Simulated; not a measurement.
Take MoSe$_{2}$ in the 2H-MoS2 type structure (space group P6_3/mmc, No. 194; a = 3.277 Å, c = 12.732 Å; layered, stacked along the Cartesian z axis) as the base.

(Cell as relaxed with PBE-D3(BJ).)

Levels (PAW): PBE-D3(BJ) (420 eV, no spin-orbit coupling); PBEsol-D3(BJ) (420 eV, without spin-orbit coupling).

Each level relaxes its own structure.

```tsv
base	PBE-D3(BJ)	PBEsol-D3(BJ)
volume per atom	19.74 Å³	18.57 Å³
lattice parameter a	3.277 Å	3.228 Å
band gap	0.74 eV	0.54 eV
```

The change: every Mo is replaced by W, then cell and atoms are relaxed.

| quantity | PBE-D3(BJ) | PBEsol-D3(BJ) |
|---|---|---|
| band gap | 0.87 eV | 0.68 eV |
| valence-band top at Γ (three highest levels, from the VBM) | 0.00, -0.96, -1.20 eV | 0.00, -0.78, -1.47 eV |
| c/a ratio | 3.899 | 3.842 |

PBE-D3(BJ)'s band gap lies 0.196 eV above PBEsol-D3(BJ)'s; PBE-D3(BJ)'s c/a ratio lies 0.057 above PBEsol-D3(BJ)'s. Neither level is exact; PBEsol-D3(BJ) is the comparison here, not a measurement.

Spin-orbit coupling, missing from the scalar runs, can matter with W. Gaps are Kohn–Sham eigenvalue differences; semilocal functionals usually give less than the measured gap. No phonon test of stability was made.
